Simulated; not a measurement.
Start of a relaxation of (AlN)1/(GaN)5 wurtzite (10-10) superlattice on GaN:

```xyz
24
Lattice="3.2181 0.0000 0.0000 0.0000 5.2437 0.0000 0.0000 0.0000 16.5750" Properties=species:S:1:pos:R:3 pbc="T T T"
Al     0.0000     0.0000     0.0000
N      0.0000     1.9716     0.0000
Al     1.6091     2.6219     0.8801
N      1.6091     4.5935     0.8801
Ga     1.6091     0.0000     2.6891
N      1.6091     1.9716     2.6891
Ga     0.0000     2.6219     3.6181
N      0.0000     4.5935     3.6181
Ga     0.0000     0.0000     5.4761
N      0.0000     1.9716     5.4761
Ga     1.6091     2.6219     6.4051
N      1.6091     4.5935     6.4051
Ga     1.6091     0.0000     8.2630
N      1.6091     1.9716     8.2630
Ga     0.0000     2.6219     9.1920
N      0.0000     4.5935     9.1920
Ga     0.0000     0.0000    11.0500
N      0.0000     1.9716    11.0500
Ga     1.6091     2.6219    11.9790
N      1.6091     4.5935    11.9790
Ga     1.6091     0.0000    13.8369
N      1.6091     1.9716    13.8369
Ga     0.0000     2.6219    14.7659
N      0.0000     4.5935    14.7659
```

These are PBE (plane waves to 420 eV, PAW) values and carry that method's errors. Spin–orbit coupling is left out. Its k-point mesh 7×5×2, Fermi–Dirac width 0.01 eV.

Held fixed: cell quantities a, b, angles; free forces relaxed under 0.02 eV/Å.

Q: What does it relax into, and how much energy is released?

A: The energy falls by 0.076 eV, and the end has space group Pmn2_1, which the start had and the run cannot lower.

```xyz
24
Lattice="3.2181 0.0000 0.0000 0.0000 5.2437 0.0000 0.0000 0.0000 16.5889" Properties=species:S:1:pos:R:3 pbc="T T T"
Al     0.0000    -0.0174    -0.0003
N      0.0000     1.9300     0.0497
Al     1.6091     2.6045     0.8811
N      1.6091     4.5519     0.8311
Ga     1.6091    -0.0032     2.6947
N      1.6091     1.9849     2.6803
Ga     0.0000     2.6201     3.6225
N      0.0000     4.6015     3.6287
Ga     0.0000     0.0051     5.4850
N      0.0000     1.9804     5.4820
Ga     1.6091     2.6272     6.4108
N      1.6091     4.6025     6.4137
Ga     1.6091     0.0054     8.2715
N      1.6091     1.9807     8.2691
Ga     0.0000     2.6272     9.1982
N      0.0000     4.6025     9.2006
Ga     0.0000     0.0054    11.0588
N      0.0000     1.9807    11.0560
Ga     1.6091     2.6270    11.9847
N      1.6091     4.6023    11.9877
Ga     1.6091    -0.0017    13.8472
N      1.6091     1.9796    13.8410
Ga     0.0000     2.6187    14.7750
N      0.0000     4.6067    14.7894
```
